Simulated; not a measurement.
A. rock salt ZrN
B. zinc blende GaSb
C. CuCl (zinc blende, F-43m)
D. Mg2Si (Fm-3m, relaxed from the fluorite type)

Rank these crystals by Grüneisen parameter at 300 K, lowest first, as the quasi-harmonic free energy on the program, PBEsol functional, plane-wave PAW gives it.

B (0.76), C (0.92), D (1.37), A (1.84)

 Spin-orbit coupling is not included. The runs of GaSb (PBEsol), Mg2Si (PBEsol) noted for some cells that some bands missed the eigensolver's tolerance or that the k mesh resolves the field response roughly; how far this moves their values was not measured.

Whether this phase is the stable one at each condition was not tested.
